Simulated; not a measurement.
An input (r2SCAN, PAW, cutoff 500 eV, no spin-orbit coupling, earlier PAW set):

Input:
```yaml
crystal:
  lattice:
    - [3.6724303331, -0.0184865806, 0.0142204466]
    - [-1.8522250149, 3.1351661914, -0.0466730218]
    - [0.0220658099, -0.0708864142, 5.4519099764]
  atoms:
    - { symbol: Tl, position: [0.3333333333, 0.6666666667, 0.75] }
    - { symbol: Tl, position: [0.6666666667, 0.3333333333, 0.25] }
basis: { ecutwfc: 500, ecutrho_ratio: 4, xc_grid: 4, fft_grid_basis: typed }
kpoints: { mp_grid: { grid: [19, 19, 11] } }
hamiltonian:
  xc: r2scan
  dispersion: none
  pseudopotentials: { paw: { folder: ./paw }, kind: paw }
scf: { occupations: { method: fermi_dirac, width: 0.1 }, convergence: { dr2_threshold: 0.0000000002 } }
relax: { f_tol: 0.005, max_steps: 50 }
output: { forces: true, stress: true }
checkpoint: { write: state.ck, write_every: 1000 }
```

Task: Which symmetry and how many k-points will the program report, and about how many plane waves at Γ?

Result: Space group P-1 (ITA 2) with 2 operations, k-points 1986 of 3971, and 1589 plane waves at Γ.

Task: And the final pressure?

Result: -0.89 GPa (compression positive).

The cells carry an imposed strain or load. No phonon test of stability was made. The cell was made from Tl in the hcp (Mg type) structure (space group P6_3/mmc, No. 194) by this change: strain tensor (xx, yy, zz, yz, xz, xy) = (+3.30, +1.53, −1.17, −1.29, +0.40, −0.52) %.
